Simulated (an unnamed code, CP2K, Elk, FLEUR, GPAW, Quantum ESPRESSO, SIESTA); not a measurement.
**Te2Ru (Pnnm, 6 atoms in the cell) computed with different codes at matched settings**

Self-consistent single point, at a second geometry (lattice scaled by 0.98). First geometry:

```yaml
crystal:
  lattice:
    - [5.27597, 0.00000, 0.00000]
    - [0.00000, 6.37117, 0.00000]
    - [0.00000, 0.00000, 3.99973]
  atoms:
    - { symbol: Te, position: [0.21981, 0.36691, 0.00000] }
    - { symbol: Te, position: [0.78019, 0.63309, 0.00000] }
    - { symbol: Te, position: [0.71981, 0.13309, 0.50000] }
    - { symbol: Te, position: [0.28019, 0.86691, 0.50000] }
    - { symbol: Ru, position: [0.00000, 0.00000, 0.00000] }
    - { symbol: Ru, position: [0.50000, 0.50000, 0.50000] }
```

Shared settings, as the unnamed code writes them: kpoints.mp_grid.grid = 3 3 4; scf.occupations.method = fermi_dirac; scf.occupations.width = 0.01 eV. Potentials and cutoffs stand in the table.

```json
[
 {"code": "Quantum ESPRESSO", "model": "PBEsol, GBRV 1.5 ultrasoft (PBESOL) pseudopotentials", "ΔF from the first geometry (meV/atom)": "53.3", "pressure (GPa)": "11.50", "largest force (eV/Å)": "0.096", "gap on the mesh (eV)": "0.540", "cutoff": "40 Ry"},
 {"code": "Elk", "model": "PBEsol, all-electron FP-LAPW, Elk's shipped species files, APW+lo basis with extra local orbitals", "ΔF from the first geometry (meV/atom)": "37.8", "pressure (GPa)": "–", "largest force (eV/Å)": "–", "gap on the mesh (eV)": "0.536", "cutoff": "rgkmax 7.5"},
 {"code": "unnamed code", "model": "PBEsol, PAW files made with PBE", "ΔF from the first geometry (meV/atom)": "39.0", "pressure (GPa)": "9.36", "largest force (eV/Å)": "0.068", "gap on the mesh (eV)": "0.533", "cutoff": "default"},
 {"code": "SIESTA", "model": "GGA PBEsol, numerical atomic orbitals DZP, PseudoDojo PBEsol standard norm-conserving potentials (rewritten from UPF to PSML)", "ΔF from the first geometry (meV/atom)": "75.4", "pressure (GPa)": "14.42", "largest force (eV/Å)": "0.219", "gap on the mesh (eV)": "0.540", "cutoff": "grid 400 Ry"},
 {"code": "GPAW", "model": "PBEsol, GPAW PAW datasets PBEsol (made by gpaw-setup)", "ΔF from the first geometry (meV/atom)": "29.3", "pressure (GPa)": "8.04", "largest force (eV/Å)": "0.059", "gap on the mesh (eV)": "0.529", "cutoff": "600 eV"},
 {"code": "CP2K", "model": "PBEsol, GPW, TZVP-MOLOPT-SR-GTH basis, GTH-PBE potentials (GTH_POTENTIALS)", "ΔF from the first geometry (meV/atom)": "81.5", "pressure (GPa)": "15.23", "largest force (eV/Å)": "0.154", "gap on the mesh (eV)": "0.544", "cutoff": "grid 500 Ry"},
 {"code": "FLEUR", "model": "PBEsol, all-electron FLAPW (FLEUR), scalar-relativistic valence", "ΔF from the first geometry (meV/atom)": "40.4", "pressure (GPa)": "–", "largest force (eV/Å)": "0.063", "gap on the mesh (eV)": "0.535", "cutoff": "Kmax 4.4 1/bohr"}
]
```

A dash marks a value that a program does not give, or that is left out as unsure.

Gaps are read on the mesh.

On the unnamed code's run: spin-orbit coupling is off.

The spread over the programs that give each value: ΔF from the first geometry within 52.2 meV/atom; pressure within 7.19 GPa; largest force within 0.160 eV/Å; gap on the mesh within 0.015 eV.

SIESTA and CP2K use small atom-centred bases, whose incompleteness enters pressures, forces and empty levels differently from a plane-wave cutoff. Elk and FLEUR treat all electrons, but the usual bases taken here (sphere radii, linearisation, local orbitals, empty states) were not tested for convergence, so the values are no reference for the others. The unnamed code's pressure is given at a fixed set of plane waves, as the other plane-wave codes print theirs; with its correction for the finite basis it is 9.47 GPa. In the force vectors, SIESTA (by 0.153) and CP2K (by 0.086) lie more than 0.08 eV/Å from the median of the plane-wave programs.

The starting cell comes from a database of computed structures (which also holds hypothetical and non-ambient phases and stackings), without a prior relaxation at this level. Its lattice was rescaled by a random factor within 2.5 % of one. For this run, on top of that: lattice scaled by 0.98.

Keys are those of the unnamed code.
